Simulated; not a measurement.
Unnamed-code run on LuMn2Ge2 (I4/mmm, 5 atoms in the cell): self-consistent single point.

Method of the run: LDA (PW92), PAW files made with PBE (plane waves; the unnamed code).

```
Lu(MnGe)2
1.0
   -2.00801     2.00801     5.42546
    2.00801    -2.00801     5.42546
    2.00801     2.00801    -5.42546
Lu Mn Ge
1 2 2
Direct
  0.00000   0.00000   0.00000
  0.75000   0.25000   0.50000
  0.25000   0.75000   0.50000
  0.61238   0.61238   0.00000
  0.38762   0.38762   0.00000
```
Moments meant for the start (each program seeds them in its own way; μB, in the order of the atoms Lu Mn Mn Ge Ge): 0.0 4.0 4.0 0.0 0.0.

Reference input (self-consistent single point, DFT, LDA (PW92), plane waves, PAW files made with PBE): basis.ecutwfc = 420 eV; kpoints.mp_grid.grid = 7 7 7; hamiltonian.xc = lda; hamiltonian.pseudopotentials = {kind: paw} (the program's default PAW files); magnetization.spin_polarized = true; scf.occupations.method = fermi_dirac; scf.occupations.width = 0.1 eV. This run's input differs from it in these lines:

Unnamed-code input:
```diff
@@ -13,3 +13,3 @@
 basis:
-  ecutwfc: 420.0
+  ecutwfc: 840.0
 kpoints:
```

The program printed (abridged):

```
SCF iter   1: F=—  HF=-30610.585511 eV  |F-HF|=—  |Δ(HF+E_count)|=         —  Δρ=1.22e-1 (↑1.22e-1 ↓5.98e-2)  dr2=4.31e0  dr2_m=6.35e0  M=4.250 μB ∫|m|=4.837 μB  β_m=0.30  ethr=3.10e-3  ⟨swp⟩=6.0  Hψ=15987  notcnv=0
Mixer restart at iter 1: flushing history
all-band conjugate gradients solve this SCF's bands
preconditioner: auto → Kerker (q_TF=auto, 2.704 Å⁻¹)
spin=Collinear: Kerker preconditioning applied to the charge; magnetization (m = ρ↑ − ρ↓) channel mixes plain (no charge-response kernel on spin).
   [... lines left out ...]
SCF iter  14: F=—  HF=-30608.978180 eV  |F-HF|=—  |Δ(HF+E_count)|=   4.86e-8  Δρ=5.10e-6 (↑5.10e-6 ↓2.74e-6)  dr2=4.43e-8  dr2_m=4.79e-9  M=4.289 μB ∫|m|=4.940 μB  β_m=0.91  ethr=2.56e-10  ⟨swp⟩=2.1  Hψ=7669  notcnv=0  defer=176
SCF iter  15: F=-30608.978180 eV  HF=-30608.978180 eV  |F-HF|=2.66e-8  |Δ(HF+E_count)|=   1.70e-9  Δρ=2.49e-6 (↑2.27e-6 ↓2.49e-6)  dr2=2.94e-8  dr2_m=2.87e-11  M=4.289 μB ∫|m|=4.940 μB  ethr=5.34e-11  ⟨swp⟩=9.2  Hψ=21553  notcnv=0
SCF 1 converged in 15 iterations: F = -30608.978180 eV  dr2 = 2.94e-8
WARN: an SCF from antiferromagnetic starting moments (0.00, -4.00, 4.00, 0.00, 0.00 Bohr magnetons, atom by atom) was not made, by what the run has read of …
Magnetization: 4.2894 μB (43.6447 up, 39.3553 down)
   [... lines left out ...]
Absolute magnetization: 4.9403 μB (∫|ρ↑−ρ↓|, with the PAW one-centre terms)
Free energy (F): -30608.978180 eV
Fermi energy:    13.813426 eV
   [... lines left out ...]
  atom   5  Ge     0.00000000    -0.00000000    -1.42205149
--- Stress (GPa, compression-positive) ---
      -17.270186       0.000000       0.000000
        0.000000     -17.270186       0.000000
        0.000000      -0.000000     -13.250297
  P = ⅓ Tr σ = -15.9302 GPa (-159.302 kbar)
  The stress holds the Pulay correction. Without it, at fixed plane waves, as pw.x and ABINIT print it: P = -15.9336 GPa
```

The run converged in 15 iterations. Against the reference run the free energy goes down by 2.1 meV/atom, the pressure hardly changes (-15.91 to -15.93 GPa), the largest force hardly changes (1.420 to 1.422 eV/Å) and the size of the net moment stays at 0.86 μB/atom.

The starting cell comes from a database of computed structures (which also holds hypothetical and non-ambient phases and stackings), without a prior relaxation at this level. The magnetic order is the one reached from the typed start; others were not searched systematically. The program warned that, by what it read of turns of the moments, another magnetic order lies lower. Forces in this geometry exceed 1 eV/Å. The unnamed code's pressure includes its estimate of the finite-basis (Pulay) stress.

Cost on one core of a shared machine: roughly 2 min.
